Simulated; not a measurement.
Surface: Si(111) 1x1 surface, 6 top atoms, 3 bilayers, bottom bilayer H-capped and fixed, every top atom capped by H; cell 11.5 x 6.6 Å; two neighbouring H replaced by OH; about 9 Å thick over its heavy atoms, 18 atoms held. These are PBE-D3(BJ) (plane waves to 420 eV, PAW) values and carry that method's errors. k mesh 1 x 2 x 1. The slab states were run without spin polarisation. No Hubbard U. A thicker slab, a larger cell or a denser mesh can move such energies by a tenth of an eV or more. No zero-point or entropy terms are included. Relaxed states are local minima reached from one prepared geometry each.

One H2O a cell is brought to the surface left by an earlier step (TiCl4 exchanges a ligand with a surface O-H group and HCl forms), after HCl has left. Relaxed result near the molecule:

```csv
atom,x (Å),y (Å),z (Å)
H(29),3.834,6.685,11.016
H(44),7.673,6.681,11.011
H(45),9.595,3.350,11.011
O(46),5.772,3.365,11.142
H(49),2.493,3.695,11.752
Ti(a0),5.824,3.387,12.902
Cl(a2),5.776,1.170,13.263
Cl(a3),3.912,4.497,13.303
Cl(a4),7.765,4.500,13.170
O(b0),6.000,3.374,15.244
H(b1),6.909,3.693,15.396
H(b2),6.004,2.427,15.476
```

Task: What is the adsorption energy against the free H2O and the slab before, and how much of it is dispersion?

Result: -0.45 eV (negative: bound); the D3 term gives -0.17 eV of it. Bonds to the surface: Ti(a0)-O(b0) 2.35 Å.
